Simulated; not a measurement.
Structure of liquid or glassy (it is in mid-quench) alumina (Al48O72) (periodic cell): The frame is taken from the quench, at a set temperature of 1350 K (mean kinetic temperature of the ramp that ends there 1435 K), run with the CHGNet potential and a short-range wall. O atoms were pushed apart under 1.9 Å during the dynamics, to hinder bonds among them. The volume is set by the preparation, not predicted. It is a model cell: composition and starting density were chosen by hand, and all elements were melted together. The stretch lasted under a few ps.

```
CELL_PARAMETERS angstrom
     11.11640     0.00000     0.00000
      0.00000    11.11640     0.00000
      0.00000     0.00000    11.11640
ATOMIC_POSITIONS crystal
  Al 0.75924 0.55034 0.76897
  Al 0.54766 0.34997 0.78651
  Al 0.94803 0.30131 0.46031
  Al 0.43474 0.27937 0.34410
  Al 0.20047 0.01465 0.92899
  Al 0.45747 0.84998 0.02813
  Al 0.81786 0.59451 0.06757
  Al 0.24861 0.22012 0.18044
  Al 0.09216 0.01665 0.25296
  Al 0.51499 0.04161 0.88564
  Al 0.05248 0.17608 0.03826
  Al 0.24578 0.61784 0.69294
  Al 0.01769 0.52327 0.82606
  Al 0.86843 0.73355 0.30450
  Al 0.53226 0.66319 0.68765
  Al 0.20461 0.38613 0.59804
  Al 0.83949 0.31061 0.67449
  Al 0.12395 0.77287 0.45842
  Al 0.41808 0.20906 0.63540
  Al 0.13482 0.47051 0.09981
  Al 0.83221 0.09822 0.26529
  Al 0.74850 0.52293 0.50291
  Al 0.72207 0.08928 0.53280
  Al 0.46643 0.47589 0.54195
  Al 0.74438 0.90821 0.89701
  Al 0.46536 0.92686 0.54005
  Al 0.68044 0.91266 0.67402
  Al 0.19850 0.43332 0.34738
  Al 0.75651 0.13913 0.02338
  Al 0.58053 0.99254 0.32038
  Al 0.11769 0.76867 0.87698
  Al 0.38985 0.39491 0.04563
  Al 0.28100 0.06236 0.43892
  Al 0.56535 0.49696 0.26515
  Al 0.29193 0.67750 0.02534
  Al 0.09387 0.72525 0.21525
  Al 0.55073 0.20887 0.12648
  Al 0.68036 0.85976 0.14005
  Al 0.38606 0.82074 0.28011
  Al 0.95027 0.90929 0.04616
  Al 0.90852 0.74757 0.69899
  Al 0.96184 0.98359 0.51877
  Al 0.79273 0.36817 0.20586
  Al 0.63840 0.71552 0.37062
  Al 0.56400 0.57497 0.95201
  Al 0.09625 0.17285 0.70808
  Al 0.18306 0.91857 0.63546
  Al 0.89588 0.37957 0.94227
  O  0.48853 0.18457 0.77024
  O  0.40808 0.97359 0.38022
  O  0.81187 0.79865 0.04148
  O  0.55218 0.81908 0.65056
  O  0.03332 0.86811 0.18228
  O  0.29378 0.47513 0.49231
  O  0.74128 0.01577 0.14237
  O  0.06981 0.03946 0.63363
  O  0.96636 0.23444 0.62379
  O  0.39690 0.59977 0.70340
  O  0.13765 0.46863 0.70619
  O  0.14038 0.94307 0.42578
  O  0.05120 0.90422 0.94154
  O  0.19725 0.75115 0.60124
  O  0.52354 0.41731 0.40546
  O  0.52092 0.64616 0.26070
  O  0.13577 0.68016 0.05820
  O  0.79853 0.81830 0.77566
  O  0.37871 0.97891 0.93478
  O  0.01992 0.67950 0.80933
  O  0.64408 0.99536 0.79636
  O  0.55528 0.05001 0.54705
  O  0.17979 0.06780 0.07825
  O  0.55968 0.85122 0.41770
  O  0.14703 0.54304 0.25304
  O  0.85382 0.54842 0.90673
  O  0.44961 0.36619 0.64841
  O  0.38523 0.18404 0.46408
  O  0.49839 0.42031 0.91951
  O  0.72576 0.07503 0.38211
  O  0.91685 0.22050 0.94406
  O  0.60308 0.87881 0.98338
  O  0.50808 0.15927 0.28111
  O  0.24688 0.76984 0.34241
  O  0.87336 0.24945 0.32512
  O  0.67266 0.55845 0.06399
  O  0.29377 0.32188 0.29251
  O  0.58830 0.57057 0.55040
  O  0.12013 0.29697 0.12888
  O  0.23105 0.23181 0.63853
  O  0.01589 0.72111 0.36661
  O  0.82275 0.62200 0.64904
  O  0.93411 0.65272 0.17589
  O  0.68903 0.41406 0.74632
  O  0.59435 0.12700 0.99968
  O  0.86634 0.43485 0.09348
  O  0.72649 0.45424 0.30638
  O  0.29772 0.50901 0.06916
  O  0.61309 0.62573 0.81254
  O  0.09051 0.37270 0.45994
  O  0.96061 0.03030 0.35977
  O  0.72719 0.21940 0.60982
  O  0.52345 0.37875 0.14715
  O  0.77694 0.66685 0.43043
  O  0.96658 0.81940 0.56749
  O  0.83761 0.38854 0.53556
  O  0.92917 0.39494 0.78115
  O  0.32166 0.95643 0.57792
  O  0.84296 0.01605 0.95308
  O  0.05599 0.46125 0.96783
  O  0.74498 0.83869 0.28508
  O  0.21060 0.10899 0.29987
  O  0.53196 0.91836 0.18019
  O  0.22744 0.64927 0.86804
  O  0.33776 0.80024 0.12355
  O  0.80855 0.97861 0.58163
  O  0.96560 0.08235 0.14703
  O  0.21499 0.88629 0.78751
  O  0.71473 0.24853 0.13069
  O  0.11273 0.14064 0.86803
  O  0.35286 0.24598 0.05070
  O  0.45806 0.69224 0.97411
```

Computed with PBE, scalar-relativistic without spin-orbit coupling (plane waves to 420 eV, PAW). Sampling: the zone centre alone; Fermi-Dirac width 0.1 eV; no spin polarisation.

Question: What static pressure (without the ions' kinetic part) does the frame have on this sampling and cutoff?

Answer: 0.08 GPa

Question: Give the DFT forces beside those of the CHGNet potential, and the mean absolute difference of the components.

Answer: 
| atom | Fx | Fy | Fz | Fx CHGNet | Fy CHGNet | Fz CHGNet |
|---|---|---|---|---|---|---|
| Al1 | -0.37 | 0.51 | 2.75 | -0.31 | 0.38 | 2.31 |
| Al2 | -0.72 | -1.28 | -1.02 | -0.30 | -1.20 | -0.81 |
| Al3 | -0.22 | -0.41 | 0.23 | -0.30 | -0.43 | 0.38 |
| Al4 | 1.38 | 0.38 | 2.49 | 0.90 | 0.19 | 2.28 |
| Al5 | 0.05 | -1.70 | -1.43 | 0.12 | -1.44 | -1.27 |
| Al6 | -0.80 | 0.48 | 0.00 | -0.80 | 0.30 | -0.02 |
| Al7 | 3.95 | 1.44 | -0.44 | 3.72 | 1.18 | -0.36 |
| Al8 | -0.38 | -2.84 | -1.77 | -0.23 | -2.47 | -1.40 |
| Al9 | -2.63 | -1.75 | 0.07 | -2.29 | -1.69 | -0.06 |
| Al10 | 0.94 | 1.86 | -0.93 | 0.94 | 1.67 | -0.81 |
| Al11 | -1.11 | -0.61 | -1.11 | -1.09 | -0.64 | -1.13 |
| Al12 | -1.79 | 1.38 | 2.27 | -1.72 | 1.18 | 2.09 |
| Al13 | 1.71 | -0.88 | -0.01 | 1.54 | -1.03 | -0.07 |
| Al14 | 1.82 | -0.60 | 0.23 | 1.49 | -0.49 | 0.04 |
| Al15 | 0.85 | 1.86 | -0.83 | 0.76 | 1.60 | -1.04 |
| Al16 | -1.03 | -1.27 | -2.59 | -0.77 | -1.22 | -2.43 |
| Al17 | -1.63 | 0.02 | 0.07 | -1.40 | 0.22 | 0.35 |
| Al18 | 1.36 | 2.05 | -0.12 | 1.34 | 1.83 | 0.16 |
| Al19 | -1.51 | -0.97 | -2.94 | -1.52 | -1.11 | -3.16 |
| Al20 | 0.35 | 1.17 | 0.45 | 0.38 | 1.27 | 0.38 |
| Al21 | 1.99 | -0.90 | 0.24 | 1.75 | -0.83 | 0.00 |
| Al22 | 1.47 | -0.03 | -0.12 | 1.22 | -0.09 | 0.02 |
| Al23 | -3.61 | 3.28 | -0.33 | -3.37 | 3.15 | -0.10 |
| Al24 | -3.01 | -0.23 | -1.40 | -2.85 | -0.13 | -1.22 |
| Al25 | 0.03 | -1.19 | 1.62 | 0.07 | -0.87 | 1.47 |
| Al26 | 1.28 | -1.73 | -1.97 | 1.15 | -1.40 | -1.70 |
| Al27 | 1.59 | -0.95 | -0.81 | 1.38 | -0.84 | -0.83 |
| Al28 | -0.59 | 0.75 | 2.88 | -0.55 | 0.59 | 2.63 |
| Al29 | 2.58 | -2.76 | -0.24 | 2.01 | -2.07 | -0.39 |
| Al30 | -1.13 | 1.84 | 1.35 | -1.01 | 1.66 | 1.19 |
| Al31 | 2.81 | 2.42 | 1.78 | 2.89 | 2.40 | 1.82 |
| Al32 | 3.11 | -1.24 | -0.88 | 3.19 | -1.14 | -1.01 |
| Al33 | 0.10 | -2.38 | -1.36 | 0.33 | -2.00 | -0.96 |
| Al34 | 1.60 | -2.57 | -1.00 | 1.55 | -2.24 | -0.97 |
| Al35 | 0.38 | -2.56 | -1.07 | 0.46 | -2.06 | -1.12 |
| Al36 | 0.12 | -2.20 | -0.42 | 0.18 | -1.98 | -0.49 |
| Al37 | -0.44 | 1.42 | 1.30 | -0.32 | 1.12 | 1.11 |
| Al38 | 2.21 | 2.30 | -2.68 | 1.45 | 1.98 | -2.23 |
| Al39 | -0.74 | 1.13 | 0.52 | -0.55 | 1.05 | 0.54 |
| Al40 | -3.90 | 1.24 | 3.33 | -3.61 | 1.24 | 3.24 |
| Al41 | 1.62 | -0.32 | -1.75 | 1.72 | -0.43 | -1.62 |
| Al42 | 1.13 | -1.62 | -0.54 | 0.73 | -1.31 | -0.56 |
| Al43 | 0.96 | -3.66 | 1.19 | 0.88 | -3.39 | 0.81 |
| Al44 | -1.35 | 2.76 | -0.45 | -1.06 | 2.13 | -0.60 |
| Al45 | -0.86 | 0.32 | 0.68 | -0.76 | 0.03 | 0.90 |
| Al46 | -1.07 | 0.12 | 0.77 | -1.05 | 0.41 | 0.66 |
| Al47 | -0.32 | -1.08 | 1.37 | 0.03 | -0.89 | 1.22 |
| Al48 | 1.93 | 0.56 | 1.14 | 1.58 | 0.15 | 0.84 |
| O49 | 0.48 | -0.09 | 2.16 | 0.64 | -0.09 | 2.18 |
| O50 | -0.97 | -1.22 | -2.01 | -0.56 | -1.88 | -2.22 |
| O51 | -0.45 | 0.17 | -0.31 | -0.41 | 0.01 | -0.25 |
| O52 | -0.50 | -0.33 | -0.40 | -0.41 | -0.16 | -0.43 |
| O53 | 0.53 | 1.50 | 0.45 | 0.54 | 1.30 | 0.49 |
| O54 | 0.65 | -0.05 | 0.54 | 0.59 | -0.10 | 0.44 |
| O55 | -0.01 | 1.21 | 2.36 | 0.24 | 1.12 | 2.14 |
| O56 | 0.55 | -2.20 | -0.70 | 0.38 | -2.41 | -0.78 |
| O57 | 1.95 | -0.72 | -1.10 | 2.07 | -0.97 | -1.00 |
| O58 | 0.15 | -1.04 | -1.95 | 0.03 | -0.94 | -1.87 |
| O59 | 0.92 | 3.30 | 0.81 | 0.74 | 3.27 | 1.03 |
| O60 | 0.46 | -0.23 | 2.48 | 0.41 | -0.29 | 2.13 |
| O61 | 3.63 | -1.08 | -2.64 | 3.74 | -1.09 | -2.88 |
| O62 | -0.09 | -1.87 | -0.14 | -0.29 | -1.63 | -0.17 |
| O63 | -1.98 | -1.65 | -1.82 | -1.77 | -1.61 | -1.69 |
| O64 | 1.39 | 1.37 | 2.13 | 1.04 | 1.49 | 2.01 |
| O65 | -0.07 | 0.91 | 1.18 | -0.11 | 0.92 | 1.08 |
| O66 | -2.17 | 1.70 | 0.00 | -2.19 | 1.86 | 0.33 |
| O67 | 0.36 | -0.59 | 0.59 | 0.34 | -0.54 | 0.63 |
| O68 | -3.61 | 0.13 | -3.52 | -3.71 | -0.12 | -3.52 |
| O69 | -0.51 | 0.58 | 0.95 | -0.39 | 0.42 | 0.92 |
| O70 | 2.56 | 0.48 | 1.85 | 2.62 | 0.58 | 2.12 |
| O71 | 0.01 | 0.95 | 0.59 | 0.03 | 0.83 | 0.46 |
| O72 | 1.05 | -2.73 | -0.05 | 0.70 | -2.10 | -0.20 |
| O73 | -0.40 | -1.09 | -1.19 | -0.35 | -0.93 | -1.12 |
| O74 | -1.26 | 0.68 | -0.71 | -1.18 | 0.91 | -0.75 |
| O75 | 0.71 | -0.59 | 1.18 | 0.71 | -0.54 | 1.10 |
| O76 | -0.47 | 1.61 | 3.07 | -0.67 | 1.78 | 3.01 |
| O77 | -0.25 | 1.01 | -0.01 | -0.42 | 1.00 | -0.22 |
| O78 | -2.33 | -1.02 | -2.61 | -1.98 | -0.95 | -2.60 |
| O79 | -1.91 | 1.78 | 1.90 | -1.68 | 1.70 | 2.22 |
| O80 | 1.54 | 0.00 | -0.90 | 1.46 | 0.03 | -1.00 |
| O81 | 1.58 | -0.28 | -3.43 | 1.81 | -0.27 | -3.41 |
| O82 | 0.21 | -1.42 | -0.94 | -0.08 | -1.23 | -0.82 |
| O83 | 0.30 | 1.92 | -0.90 | 0.30 | 1.69 | -0.82 |
| O84 | -2.80 | 0.56 | 0.26 | -2.67 | 0.43 | 0.27 |
| O85 | 0.63 | 1.35 | -0.62 | 0.51 | 1.24 | -0.66 |
| O86 | 1.56 | 1.71 | 0.84 | 1.49 | 1.70 | 0.90 |
| O87 | -0.42 | 1.38 | -0.32 | -0.40 | 1.21 | -0.29 |
| O88 | 0.95 | 0.52 | 0.72 | 0.94 | 0.60 | 0.76 |
| O89 | -0.74 | -0.54 | -0.99 | -0.94 | -0.46 | -0.99 |
| O90 | -0.20 | -1.40 | -0.66 | -0.14 | -1.39 | -0.60 |
| O91 | -2.78 | -0.41 | 0.29 | -2.64 | -0.28 | 0.47 |
| O92 | -0.01 | -1.83 | 0.20 | -0.15 | -1.57 | -0.01 |
| O93 | -0.93 | 0.32 | -1.70 | -1.09 | 0.21 | -1.58 |
| O94 | 0.60 | -0.10 | -0.54 | 0.60 | -0.25 | -0.50 |
| O95 | -2.46 | 2.99 | 1.81 | -2.23 | 2.89 | 1.83 |
| O96 | -1.24 | 1.09 | 0.14 | -1.32 | 1.11 | 0.28 |
| O97 | 2.46 | -0.52 | -0.45 | 2.37 | -0.48 | -0.43 |
| O98 | 1.14 | 0.03 | -0.59 | 1.10 | 0.14 | -0.60 |
| O99 | -1.74 | 0.42 | 1.21 | -1.34 | 0.27 | 1.15 |
| O100 | -0.20 | -0.21 | 1.43 | -0.41 | -0.46 | 1.27 |
| O101 | -1.27 | 0.68 | 1.89 | -1.34 | 0.35 | 1.93 |
| O102 | -0.63 | -1.00 | -1.20 | -0.62 | -1.03 | -1.25 |
| O103 | 1.41 | 0.59 | 0.66 | 1.48 | 0.67 | 0.55 |
| O104 | -0.70 | 4.01 | -1.54 | -0.66 | 4.09 | -1.63 |
| O105 | -1.12 | -0.19 | -0.30 | -1.24 | 0.16 | -0.13 |
| O106 | -0.76 | 2.32 | 0.95 | -1.05 | 1.90 | 0.69 |
| O107 | -0.53 | -0.65 | -0.89 | -0.54 | -0.84 | -0.80 |
| O108 | -0.63 | -0.78 | -1.46 | -0.59 | -0.85 | -1.30 |
| O109 | -0.42 | -2.92 | 0.02 | -0.10 | -2.71 | 0.21 |
| O110 | 0.60 | 1.44 | -0.56 | 0.58 | 1.46 | -0.61 |
| O111 | -1.08 | -1.59 | 1.55 | -1.10 | -1.39 | 1.35 |
| O112 | 1.18 | 0.55 | -1.70 | 1.15 | 0.39 | -1.65 |
| O113 | 0.11 | 0.50 | 0.46 | 0.19 | 0.49 | 0.72 |
| O114 | -0.15 | -1.80 | 1.58 | -0.04 | -1.90 | 1.63 |
| O115 | 0.33 | 0.82 | -0.40 | 0.24 | 0.77 | -0.17 |
| O116 | -1.25 | 0.66 | 1.86 | -1.43 | 0.56 | 2.01 |
| O117 | 0.49 | 0.53 | 0.80 | 0.60 | 0.57 | 0.92 |
| O118 | 1.24 | 0.17 | -0.44 | 1.45 | 0.00 | -0.58 |
| O119 | 0.36 | -1.01 | 1.70 | 0.38 | -0.75 | 1.64 |
| O120 | -1.21 | -0.37 | 0.57 | -1.15 | -0.25 | 0.58 |
(forces in eV/Å)
Mean absolute difference 0.150 eV/Å against an r.m.s. DFT component of 1.46 eV/Å.
